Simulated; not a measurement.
The parent structure is CrCl₂ in the CdCl2 type structure (space group R-3m, No. 166; ferromagnetic; a hypothetical phase, not in the database extracts checked; layered, stacked along the Cartesian z axis).

```
CrCl2
1.0
    1.79245     1.03487     5.72129
   -1.79245     1.03487     5.72129
    0.00000    -2.06975     5.72129
Cr Cl
1 2
Direct
  0.00000   0.00000   0.00000
  0.25284   0.25284   0.25284
  0.74716   0.74716   0.74716
```

The values are results of PBE-D3(BJ) (PAW; 420 eV plane waves; no spin-orbit coupling), not measurements.

Base values:

The lattice parameter a comes out as 3.585 Å and the magnetic state comes out as ferromagnetic.

Perturbation: the layers are restacked (one layer a cell, next layer shifted by a/√3 one way, start R-3m; a/√3 is a third of the long diagonal of a hexagonal layer's cell, and shifts in brackets are in units of the in-plane vectors) and relaxed.

Starting cell:

```yaml
crystal:
  lattice:
    - [-1.79245, -3.10462, 0.00000]
    - [-3.58491, 0.00000, 0.00000]
    - [-1.79245, -1.03487, -5.72129]
  atoms:
    - { symbol: Cl, position: [0.66667, 0.66667, 0.00000] }
    - { symbol: Cr, position: [0.08050, 0.08050, 0.75851] }
    - { symbol: Cl, position: [0.49433, 0.49433, 0.51701] }
```

**Question.** What does the calculation give for the gap between layers, energy relative to the base, lattice parameter a and magnetic state after the change?

**Answer.** The gap between layers is 3.48 Å; the energy goes up by 0.02 eV/atom (to 0.01 eV only: unlike meshes or grids); the lattice parameter a shrinks by 0.012 Å (3.585 Å → 3.573 Å); the magnetic state remains ferromagnetic.

Stability against distortions was not tested. No Hubbard U is applied and the magnetic state is the run's own (CrCl2 ferromagnetic); small cells can't hold the antiferromagnetic order that many such compounds have, so gaps and moments can be off.
